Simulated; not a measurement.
Band offset of AlAs/MgSe (11-20) on AlAs by the potential line-up, from a (11-20) superlattice of 7 layers of AlAs and 7 of MgSe (both in the wurtzite type), in-plane lattice that of AlAs; the cell holds Al14As14Mg14Se14 (AlAs and MgSe held in this type, which need not be the stable form). Offsets are the edge of MgSe less that of AlAs.

Levels used, each named beside its values: PBE (plane waves to 420 eV, PAW); HSE06 (plane waves to 420 eV, PAW). Geometries and values that name no level are of the first. Scalar-relativistic, without spin–orbit coupling; PBE gaps are too small against experiment. Its k-point mesh 4×4×1, Fermi–Dirac width 0.01 eV. HSE06 ran on meshes of its own (3×3×1, 3×3×5); its edges and gaps are taken over the mesh and over extra points off it, mostly where PBE has its edges.

```tsv
quantity (eV)	AlAs	MgSe
valence edge over the bulk's mean potential (HSE06)	0.722	0.006
conduction edge over the same (HSE06)	3.089	3.511
```

In the superlattice the mean electrostatic potential energy in MgSe lies -0.808 eV against that in AlAs (PBE).

Work out the offsets and the type of alignment.

Valence: 0.006 − (0.722) + (-0.808) = -1.524 eV. Conduction: 3.511 − (3.089) + (-0.808) = -0.386 eV. The junction is type II (staggered).
